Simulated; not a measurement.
Pressure series in CsPbBr3

Base system: CsPbBr₃ in the cubic perovskite structure (space group Pm-3m, No. 221; a = 5.872 Å).

Cell and atoms are relaxed at each pressure.

Computed with an electronic-structure code, PBEsol, PAW, cutoff 420 eV, spin-orbit coupling left out.

```csv
P (GPa),V (Å³/atom)
-1.99,45.885
-1.00,42.686
0.30,39.948
0.70,39.282
1.51,38.106
3.00,36.357
5.00,34.540
7.50,32.786
```

Problem. Fit a third-order Birch–Murnaghan equation of state.

Solution. Least squares on P(V) = (3B₀/2)[(V₀/V)^(7/3) − (V₀/V)^(5/3)]·[1 + (3/4)(B₀′ − 4)((V₀/V)^(2/3) − 1)] gives V₀ = 40.50 Å³/atom, B₀ = 21 GPa and B₀′ = 4.7.

Between the base and pressure 1.5 GPa the gap moves from 1.43 eV to 1.16 eV, a mean slope of -180 meV/GPa.

With Pb present, leaving out spin-orbit coupling can change the band edges. Load acts through the strain it causes; cell and atoms are relaxed under it. Stability against distortions was not tested. No other phases were tried under pressure. Many cubic perovskites are stable only at high temperature; tilts and polar distortions were not tested. This is not the structure that CsPbBr3 has at room temperature and ambient pressure.
